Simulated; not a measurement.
Functionals compared on CO on the 1x1 (0001) surface of corundum (cut with top plane Al), one in a 1x1 cell, started at the site 'top O', in the program (plane waves, PAW). The structure was relaxed with PBE; the other rows are single points on it, each with its references at the same level. Cutoff 420 eV (500 eV for r2SCAN). HSE06 used the coarser mesh 4x4x1.

Host crystal: corundum, with a band gap (PBE, scalar-relativistic without spin-orbit coupling).

Set-up: 22 atoms, 6.7 Å thick at the start under the adsorbate (thin: gaps and levels are the slab's own); mesh 6x6x1; 0.01 eV smearing; dipole correction on; 9 atoms held, the rest relaxed; no symmetry held; no spin, no spin-orbit, no U, no dispersion correction. At the end it is bonded to Al. In PBE it is, or lies within 0.03 eV of, the lowest of the starts that converged. These notes are the PBE run's. Adsorption energies are against CO(g). A negative adsorption energy means that the adsorbate is more stable on the surface than in its reference.

A dash marks a value that is undefined for that row or was read on another mesh.

| functional | adsorption energy (eV) | gap of the slab on its k-mesh (eV) | highest filled level below the top vacuum level (eV) | rough cost of the single point |
|---|---|---|---|---|
| PBE | -0.44 | 2.28 | 4.81 | – |
| RPBE | -0.29 | 2.27 | 4.68 | around 70 core-seconds (rough) |
| r2SCAN | -0.52 | 2.74 | 5.09 | very roughly 2.3 core-minutes |
| HSE06 | -0.39 | – | – | roughly 16 core-minutes |

The program is a first-principles code.
